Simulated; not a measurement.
A structure of (Ge)2/(Sn)4 zinc blende (001) superlattice on Ge off equilibrium:

```xyz
12
Lattice="4.0777 0.0000 0.0000 0.0000 4.0777 0.0000 0.0000 0.0000 20.2730" Properties=species:S:1:pos:R:3 pbc="T T T"
Ge     0.0000     0.0000     0.0000
Ge     2.0388     0.0000     1.4377
Ge     2.0388     2.0388     2.8753
Ge     0.0000     2.0388     4.3130
Sn     0.0000     0.0000     5.9395
Sn     2.0388     0.0000     7.7548
Sn     2.0388     2.0388     9.5701
Sn     0.0000     2.0388    11.3854
Sn     0.0000     0.0000    13.2007
Sn     2.0388     0.0000    15.0160
Sn     2.0388     2.0388    16.8313
Sn     0.0000     2.0388    18.6466
```

All values below come from PBE (plane waves to 420 eV, PAW). No spin–orbit coupling. Its k-point mesh 8×8×2, Fermi–Dirac width 0.01 eV.

Task: What forces act on the atoms (eV/Å, in the order given), and what is the pressure?

Result: 
| atom | Fx | Fy | Fz |
|---|---|---|---|
| Ge1 | 0.000 | 0.000 | 0.205 |
| Ge2 | 0.000 | 0.000 | -0.053 |
| Ge3 | 0.000 | 0.000 | 0.053 |
| Ge4 | 0.000 | 0.000 | -0.205 |
| Sn5 | 0.000 | 0.000 | -0.306 |
| Sn6 | 0.000 | 0.000 | 0.043 |
| Sn7 | 0.000 | 0.000 | -0.061 |
| Sn8 | 0.000 | 0.000 | 0.030 |
| Sn9 | 0.000 | 0.000 | -0.030 |
| Sn10 | 0.000 | 0.000 | 0.061 |
| Sn11 | 0.000 | 0.000 | -0.043 |
| Sn12 | 0.000 | 0.000 | 0.306 |

Pressure: 7.73 GPa.
